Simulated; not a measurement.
Output of an unnamed-code run (abridged):

```
WARN dft: RAYON_NUM_THREADS=1 ignored (pool sized by the plan → 1); use --threads N
Pseudopotentials: kind: paw
Pseudopotential: Au, paw, valence charge 19
Crystal: 4 atoms, lattice volume = 196.196 Å³
Basis set: ecut = 420 eV, 3735 PW (Γ), exchange–correlation on 40×60×300 points (8 copies of the dense FFT grid, shifted against one another)
Bands: 46, of which v1, the nominal top of the filled ones, is band 38 counted from 1 (37 counted from 0)
Symmetry: 16 space group operations
Space group: P4/nmm (ITA 129), of the structure as read, at distance tolerance 5.8e-5 Å
k-points: 21 of 100
Initial density: superposition of atomic densities (neutral atoms: chi_scale 0, normalization atom), corrected by the library's trained network
Initial wavefunctions: pseudopotential atomic-orbital guess
Eigensolver: davidson
Functional: x = pbe(κ = 0.804, μ = 0.2195149727645171), c = pbe(β = 0.06672455060314922)
SCF iter   1: F=—  HF=-52596.281668 eV  |F-HF|=—  |Δ(HF+E_count)|=         —  Δρ=2.69e-3  dr2=1.53e-1  ethr=1.77e-3  ⟨swp⟩=8.0  Hψ=4174  notcnv=0  defer=4
all-band conjugate gradients solve this SCF's bands
preconditioner: auto → LDOS
SCF iter   2: F=—  HF=-52596.278340 eV  |F-HF|=—  |Δ(HF+E_count)|=   3.33e-3  Δρ=1.76e-3  dr2=1.34e-2  ethr=2.02e-4  ⟨swp⟩=2.7  Hψ=1575  notcnv=0  defer=33
SCF iter   3: F=—  HF=-52596.276213 eV  |F-HF|=—  |Δ(HF+E_count)|=   2.13e-3  Δρ=7.15e-4  dr2=2.43e-3  ethr=1.76e-5  ⟨swp⟩=2.0  Hψ=1427  notcnv=0  defer=33
SCF iter   4: F=—  HF=-52596.275824 eV  |F-HF|=—  |Δ(HF+E_count)|=   3.90e-4  Δρ=1.56e-4  dr2=1.64e-4  ethr=3.19e-6  ⟨swp⟩=2.0  Hψ=1370  notcnv=0  defer=33
SCF iter   5: F=—  HF=-52596.275812 eV  |F-HF|=—  |Δ(HF+E_count)|=   1.15e-5  Δρ=3.42e-5  dr2=6.27e-6  ethr=2.15e-7  ⟨swp⟩=2.1  Hψ=1380  notcnv=0  defer=33
SCF iter   6: F=—  HF=-52596.275586 eV  |F-HF|=—  |Δ(HF+E_count)|=   2.26e-4  Δρ=1.48e-5  dr2=7.63e-7  ethr=8.25e-9  ⟨swp⟩=2.0  Hψ=1399  notcnv=0  defer=32
SCF iter   7: F=-52596.275586 eV  HF=-52596.275586 eV  |F-HF|=6.09e-8  |Δ(HF+E_count)|=   5.88e-8  Δρ=4.64e-6  dr2=5.36e-8  ethr=1.32e-10  ⟨swp⟩=14.1  Hψ=4776  notcnv=0
SCF 1 converged in 7 iterations: F = -52596.275586 eV  dr2 = 5.36e-8
SCF converged after 7 iterations
Free energy (F): -52596.275586 eV
Harris-Foulkes:  -52596.275586 eV  (|F-HF|=6.09e-8)
Internal energy: -52596.261321 eV  (E = F + TS)
E sigma→0 (E₀):  -52596.268454 eV
Entropy (-TS):   -0.014265 eV (-3.566 meV/atom)
Fermi energy:    3.842415 eV
--- Per-component energies (eV) ---
  E_band       = -2060.767539
  E_kinetic    = 2414.307956
  E_local      = -95478.100274  (includes V_loc(G=0)·N_el)
  E_nonlocal   = 298.740816
  E_hartree    = 46623.725586
  E_xc         = -907.499698
  E_vxc        = -1094.487900  (∫ρ·V_xc dr)
  E_paw        = -38828.180941  (= ΣΔE_a)
  E_vpaw       = -1448.727329  (= ΣTr[D̂ρ^β])
  E_aug_tail   = 0.005586  (compensation charges beyond the density's cutoff)
  E_ewald      = 33280.739649
  E_smearing   = -0.014265  (= −TS)
  E_closure    = 0.000000  (closes the sum)
  Σ components = -52596.275586   (vs F -52596.275586, Δ=0.00e0)
--- Forces (eV/Å), atoms counted from 1 ---
  atom   1  Au     0.00000000     0.00000000    -0.07361828
  atom   2  Au     0.00000000     0.00000000     0.28716723
  atom   3  Au     0.00000000     0.00000000    -0.28716723
  atom   4  Au     0.00000000     0.00000000     0.07361828
  max |Σ_I F_I| component: 5.55e-17 eV/Å
--- Stress (GPa, compression-positive) ---
       -2.918265       0.000000       0.000000
        0.000000      -2.918265       0.000000
        0.000000       0.000000      -1.341932
  P = ⅓ Tr σ = -2.3928 GPa (-23.928 kbar)
  The stress holds the Pulay correction. Without it, at fixed plane waves, as pw.x and ABINIT print it: P = -2.4118 GPa
--- Band table (eV; the first three rows and the last of 21) ---
  k-point 0: bands = ["-101.3298", "-101.3245", "-100.8865", "-100.8865", "-52.8286", "-52.7556", "-52.7556", "-52.7520", "-52.7236", "-52.7236", "-52.3215", "-52.3215", "-52.3214", "-52.3214", "-52.3006", "-52.3000", "-4.6609", "-3.1932", [...]
  k-point 1: bands = ["-101.3295", "-101.3244", "-100.8863", "-100.8863", "-52.8270", "-52.7695", "-52.7541", "-52.7465", "-52.7315", "-52.7237", "-52.3292", "-52.3292", "-52.3210", "-52.3209", "-52.2999", "-52.2995", "-4.4558", "-3.0247", [...]
  k-point 2: bands = ["-101.3285", "-101.3241", "-100.8857", "-100.8857", "-52.8236", "-52.7923", "-52.7508", "-52.7502", "-52.7458", "-52.7243", "-52.3494", "-52.3492", "-52.3196", "-52.3195", "-52.2983", "-52.2982", "-3.8891", "-2.6642", [...]
  k-point 20: bands = ["-101.3221", "-101.3221", "-100.8815", "-100.8815", "-52.8381", "-52.8381", "-52.7920", "-52.7920", "-52.7734", "-52.7734", "-52.3956", "-52.3956", "-52.3955", "-52.3955", "-52.2899", "-52.2899", "-2.1727", "-2.1727", [...]
```

The structure:

```
CELL_PARAMETERS angstrom
      2.96901     0.00000     0.00000
     -2.96901     2.96901     0.00000
      0.00000     0.00000    22.25690
ATOMIC_POSITIONS crystal
  Au 0.00000 0.00000 0.45315
  Au 0.00000 0.50000 0.35944
  Au 0.00000 0.00000 0.64056
  Au 0.00000 0.50000 0.54685
```

Task: Reconstruct the input of this run.

Result: Other spellings and defaults could give the same log, and not every line can be read from it. The input that was run (DFT, PBE, plane waves, default PAW files):

Unnamed-code input:
```yaml
# Au
crystal:
  lattice:
    - [2.969014, 0.000000, 0.000000]
    - [-2.969014, 2.969014, 0.000000]
    - [0.000000, 0.000000, 22.256900]
  atoms:
    - { symbol: Au, position_ang: [0.000000, 0.000000, 10.085603] }
    - { symbol: Au, position_ang: [1.484507, 1.484507, 7.999998] }
    - { symbol: Au, position_ang: [0.000000, 0.000000, 14.256902] }
    - { symbol: Au, position_ang: [1.484507, 1.484507, 12.171297] }
basis:
  ecutwfc: 420.0
kpoints:
  mp_grid: { grid: [10, 10, 1] }
hamiltonian:
  xc: pbe
  pseudopotentials: { kind: paw }
scf:
  occupations: { method: gaussian, width: 0.136 }
output:
  forces: true
  eigenvalues: true
  stress: true
```

The starting cell comes from a database of computed structures (which also holds hypothetical and non-ambient phases and stackings), without a prior relaxation at this level. The slab is cut from that crystal, and its faces are unrelaxed. Its lattice was rescaled in the plane by a random factor within 2.5 % of one. Spin-orbit coupling is off.

The unnamed code is an electronic-structure program.
